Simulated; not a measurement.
# What uniaxial stress, 1 GPa compression along z does to CdS

Start from CdS in the zinc blende structure (space group F-43m, No. 216; a = 5.927 Å). Axes: x, y, z lie along the cube axes.

It is then changed as follows: uniaxial stress, 1 GPa compression along z; all other stress components relax to zero.

Method: Kohn–Sham DFT with the PBE functional, run with PAW and 420 eV plane waves, scalar-relativistic without spin-orbit coupling. Γ-centred 10×10×10 mesh, Fermi–Dirac width 0.05 eV.

```csv
quantity,base,changed,shift
volume per atom,26.02 Å³,25.82 Å³,-0.20 Å³
shortest interatomic distance,2.566 Å,2.562 Å,-0.0047 Å
energy relative to the base (free energy F),0 meV/atom,+3.5 meV/atom,+3.5 meV/atom
band gap,1.04 eV,0.95 eV,-0.09 eV
gap character,direct at Γ,direct at Γ,–
electron mass,0.12 mₑ (at Γ),"0.11 mₑ along z, 0.12 mₑ across (at Γ)",–
"valence-band top at Γ (three highest levels, from the VBM)","0.00, 0.00, 0.00 eV","0.00, -0.15, -0.15 eV",–
"strain response (xx, yy, zz)",–,"(+1.71, +1.71, −4.09) %",–
```

Masses are band curvatures over ±0.01 Å⁻¹ around the edge. Stability under load was not tested beyond the relaxation. Labels are those of the standard path for the cell's own space group.
